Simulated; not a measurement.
Base system: YN in the rock salt structure (space group Fm-3m, No. 225; a = 4.8957 Å). Axes: x, y, z lie along the cube axes.

Structures relaxed with r2SCAN, spin-orbit coupling left out.

Base:

Simulated powder pattern, Co Kα, λ = 1.79026 Å (kinematic, ideal powder, no thermal factors, no anomalous dispersion; the 10 strongest lines at most, above 2 %, up to 2θ = 90°):

```csv
2θ (°),I/Imax (%),hkl
36.93,100,(111)
42.90,92,(200)
62.28,59,(220)
74.66,44,(311)
78.60,20,(222)
```

One thing is altered: uniaxial stress, 8 GPa tension along x, with the cell and atoms free to relax against it.

**Question.** Where do the lines fall after the change?

**Answer.** 
Simulated powder pattern, Co Kα, λ = 1.79026 Å (kinematic, ideal powder, no thermal factors, no anomalous dispersion; the 10 strongest lines at most, above 2 %, up to 2θ = 90°):

| 2θ (°) | d (Å) | I/Imax (%) | hkl |
|---|---|---|---|
| 36.69 | 2.844 | 100 | (111) |
| 41.49 | 2.527 | 33 | (200) |
| 43.18 | 2.433 | 59 | (020) |
| 61.43 | 1.753 | 41 | (220) |
| 62.71 | 1.720 | 19 | (022) |
| 72.55 | 1.513 | 16 | (311) |
| 74.91 | 1.472 | 29 | (131) |
| 78.03 | 1.422 | 20 | (222) |

The indices refer to the base's conventional cell; one index is shown for lines that coincide. The space group is now I4/mmm (No. 139).

Load acts through the strain it causes; cell and atoms are relaxed under it. Stability under load was not tested beyond the relaxation.
